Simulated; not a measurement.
Take SiO$_{2}$ (space group C222_1, No. 20) as the base.

```
CELL_PARAMETERS angstrom
      2.49700    -4.41911     0.00000
      2.49700     4.41911     0.00000
      0.00000     0.00000     8.32954
ATOMIC_POSITIONS crystal
  Si 0.74160 0.41308 0.06273
  Si 0.25840 0.58692 0.56273
  Si 0.41308 0.74160 0.93727
  Si 0.58692 0.25840 0.43727
  O  0.53724 0.10445 0.95738
  O  0.46276 0.89555 0.45738
  O  0.67591 0.67591 0.00000
  O  0.32409 0.32409 0.50000
  O  0.89555 0.46276 0.54262
  O  0.10445 0.53724 0.04262
  O  0.34441 0.65559 0.75000
  O  0.65559 0.34441 0.25000
```

Calculations: PBEsol (PAW, scalar-relativistic without spin-orbit coupling).

One change was made to it. Results:

The band gap goes up by 0.11 eV to 5.70 eV; the electron mass changes from 0.55 mₑ (at Γ) to 0.53 mₑ (at Γ); the shortest interatomic distance decreases by 0.004 Å to 1.605 Å; the density grows by 0.18 g/cm³ to 2.35 g/cm³.

Task: Name the change that was made.
A) pressure 0.3 GPa
B) pressure 10 GPa
C) pressure −1 GPa
D) pressure 1.5 GPa
E) pressure 3 GPa

Result: D, pressure 1.5 GPa. For comparison, the band gap in the other runs: pressure 0.3 GPa gives 5.62 eV; pressure 10 GPa gives 5.87 eV; pressure −1 GPa gives 5.51 eV; pressure 3 GPa gives 5.75 eV.

Load acts through the strain it causes; cell and atoms are relaxed under it. Masses are band curvatures over ±0.01 Å⁻¹ around the edge. Whether these cells are dynamically stable was not tested. Competing high-pressure phases were not computed. The base started in P2_1 and relaxed to C222_1 at this level.
